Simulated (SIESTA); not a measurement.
## Converging the k-point mesh: InSb (R3m, 2 atoms in the cell)

```yaml
crystal:
  lattice:
    - [0.00000, 3.23028, 3.23028]
    - [3.23028, 0.00000, 3.23028]
    - [3.23028, 3.23028, 0.00000]
  atoms:
    - { symbol: In, position: [0.00447, 0.00447, 0.00447] }
    - { symbol: Sb, position: [0.25000, 0.25000, 0.25000] }
```

Method: SIESTA with LDA PW92, numerical atomic orbitals DZP, PseudoDojo LDA standard norm-conserving potentials (rewritten from UPF to PSML).

Base settings: XC.functional = LDA; XC.authors = PW92; potentials = PseudoDojo LDA standard; PAO.BasisSize = DZP; PAO.EnergyShift = 0.01 Ry; MeshCutoff = 350 Ry; kgrid.MonkhorstPack = 7 7 7; OccupationFunction = FD; ElectronicTemperature = 10 meV; MaxSCFIterations = 150.

Only quantities that move along the ladder and can be compared are tabulated.

Core times come from one kind of shared machine, to one figure; runs under 30 s give none.

The starting cell has typed, rounded lattice constants, without a prior relaxation at this level. Its lattice was rescaled by up to half a per cent. One atom was moved a little off its site on purpose. Values carry the incompleteness of an atom-centred basis. The run gives no clean gap (levels at the Fermi energy touch, overlap or are partly filled at this smearing), which alone does not show that the compound is a metal.

Steps (kgrid.MonkhorstPack): 2 2 2; 3 3 3; 4 4 4; 5 5 5; 6 6 6; 7 7 7; 8 8 8; 9 9 9; 11 11 11; 14 14 14; 17 17 17; 19 19 19; 23 23 23.

Task: What is the coarsest kgrid.MonkhorstPack that holds the free energy within 1 meV/atom of the last step, with all finer ones?

Result: 11 11 11, at about 0.2 of the last step's time; the step before is off by 1.4 meV/atom.

Task: What is the coarsest kgrid.MonkhorstPack that holds the pressure within 0.2 GPa of the last step, with all finer ones?

Result: 5 5 5; the step before is off by 0.51 GPa.

Task: What is the coarsest kgrid.MonkhorstPack that holds the forces within 0.01 eV/Å of the last step, with all finer ones?

Result: 6 6 6, at about 0.2 of the last step's time; the step before is off by 0.016 eV/Å.

| kgrid.MonkhorstPack | free energy less the last step's (meV/atom) | pressure (GPa) | largest difference of a force vector from the last step's (eV/Å) | core time / last (rough) |
|---|---|---|---|---|
| 2 2 2 | 1028.55 | 6.46 | 0.312 | – |
| 3 3 3 | 254.13 | 1.40 | 0.083 | – |
| 4 4 4 | 78.92 | 0.27 | 0.032 | – |
| 5 5 5 | 29.11 | -0.07 | 0.016 | – |
| 6 6 6 | 12.19 | -0.17 | 0.009 | 0.2 |
| 7 7 7 | 5.57 | -0.21 | 0.005 | – |
| 8 8 8 | 2.73 | -0.23 | 0.003 | – |
| 9 9 9 | 1.42 | -0.23 | 0.002 | 0.2 |
| 11 11 11 | 0.44 | -0.24 | 0.001 | 0.2 |
| 14 14 14 | 0.09 | -0.24 | 0.000 | 0.5 |
| 17 17 17 | 0.02 | -0.24 | 0.000 | 0.6 |
| 19 19 19 | 0.01 | -0.24 | 0.000 | 0.6 |
| 23 23 23 | 0.00 | -0.24 | 0.000 | 1 |
